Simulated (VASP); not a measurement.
AlN: transverse stress against strain

AlN (zinc blende, F-43m, 10.656 Å³/atom and stress up to 0.12 GPa in the relaxed cell, cube axes along x, y and z) under a strain ε along a cube axis (axis z), the other axes held. PBE in VASP (plane waves, PAW), 600 eV, 12×12×12 Γ-centred mesh, Gaussian smearing 0.05 eV; ions are relaxed, or left where forces stay under 0.02 eV/Å, within the symmetry of each cell. Stress is positive for a compressed cell.

Here s stands for strain and y for stress xx.

| strain (%) | stress xx (GPa) |
|---|---|
| -3.00 | ? |
| -1.50 | 2.25 |
| -1.00 | 1.43 |
| -0.50 | 0.64 |
| 0.00 | -0.12 |
| 0.50 | -0.85 |
| 1.00 | -1.56 |
| 1.50 | -2.24 |

Taking a straight line for y over the 7 complete rows: Means: s 0, y -0.064. About the means, the sum of products is -10.470 and the sum of squares of s is 7.0000; the slope is their ratio. Least squares gives y = -0.064 - 1.4957·s. Residuals (row less fit): 0.070, -0.002, -0.044, -0.056, -0.038, 0.000, 0.068; standard error 0.057 (degrees of freedom: 5). The slope gives the elastic constant C12 = 150 ± 2 GPa (± standard error of the fit, which holds the terms cut off).

Task: What does the fit predict for y at s = -3.00, and how far is the calculated value from it?

Result: y = -0.064 - 1.4957 × (-3.0) = 4.423 GPa. The calculation gives 4.89 GPa, 0.467 GPa above the prediction (6.5 % of the range of y in the table). The row lies outside the fitted rows, so this is an extrapolation. From the scatter of the fitted rows alone, a prediction at this place has a standard error of 0.088 GPa, so the miss is 5.3 times that.

A polynomial of degree 2 through the 12 other runs of the series gives 4.87 there, so most of the miss is curvature that the fit leaves out. AlN is here a metastable form; wurtzite is the usual one. Rows are the converged runs of the series near zero and its far end, less any whose ions stayed unrelaxed beside relaxed ones; series whose fitted rows scatter by over a few per cent of the range, as at a crossing or softening among them, aren't shown in this form. Most that stay on the fit to the last digits aren't either.
